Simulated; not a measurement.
InN with two functionals, uniaxial stress, 0.5 GPa compression along z

Start from InN in the zinc blende structure (space group F-43m, No. 216; a = 5.049 Å). Axes: x, y, z lie along the cube axes.

(Cell as relaxed with PBE.)

Levels (PAW): PBE (420 eV, scalar-relativistic without spin-orbit coupling); r2SCAN (500 eV, spin-orbit coupling left out).

Each level relaxes its own structure.

| base | PBE | r2SCAN |
|---|---|---|
| volume per atom | 16.09 Å³ | 15.62 Å³ |
| lattice parameter a | 9.541 bohr | 9.447 bohr |
| band gap | zero | zero |

It is then changed as follows: uniaxial stress, 0.5 GPa compression along z, with the cell and atoms free to relax against it.

```json
[
 {"quantity": "volume per atom", "PBE": "16.07 Å³", "r2SCAN": "15.60 Å³"},
 {"quantity": "energy relative to the base (free energy F)", "PBE": "+0.2 meV/atom", "r2SCAN": "+0.2 meV/atom"},
 {"quantity": "band gap", "PBE": "zero", "r2SCAN": "zero"}
]
```

PBE's volume per atom lies 0.47 Å³ above r2SCAN's (3.0 %); the two agree on the energy relative to the base and band gap. Neither level is exact; r2SCAN is the comparison here, not a measurement.

Load acts through the strain it causes; cell and atoms are relaxed under it. Beyond what the load breaks, stability against distortions was not tested. All final runs are without spin polarisation. Gaps under 0.05 eV, about the width of the smearing, are given as zero. This is not the structure that InN has at room temperature and ambient pressure. The zero or small gap of InN can change with the level of theory.
